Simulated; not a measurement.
Start of a relaxation of zinc blende CuI, (110) cell, strained to ZnSe (held in plane at the lattice of ZnSe):

```yaml
crystal:
  lattice:
    - [4.05397, 0.00000, 0.00000]
    - [0.00000, 5.73216, 0.00000]
    - [0.00000, 0.00000, 4.46219]
  atoms:
    - { symbol: Cu, position: [0.00000, 0.00000, 0.00000] }
    - { symbol: I, position: [0.50000, 0.25000, 0.00000] }
    - { symbol: Cu, position: [0.50000, 0.50000, 0.50000] }
    - { symbol: I, position: [0.00000, 0.75000, 0.50000] }
```

Calculation: PBE (plane waves to 420 eV, PAW). Scalar-relativistic, without spin–orbit coupling. Its k-point mesh 8×6×7, Fermi–Dirac width 0.01 eV.

Held fixed: cell quantities a, b, angles; free forces relaxed under 0.01 eV/Å.

What does it relax into, and how much energy is released?

The energy falls by 0.079 eV, and the end has space group Imm2, which the start had and the run cannot lower.

```yaml
crystal:
  lattice:
    - [4.05397, 0.00000, 0.00000]
    - [0.00000, 5.73216, 0.00000]
    - [0.00000, 0.00000, 4.53371]
  atoms:
    - { symbol: Cu, position: [0.00000, 0.98599, 0.00000] }
    - { symbol: I, position: [0.50000, 0.26401, 0.00000] }
    - { symbol: Cu, position: [0.50000, 0.48599, 0.50000] }
    - { symbol: I, position: [0.00000, 0.76401, 0.50000] }
```
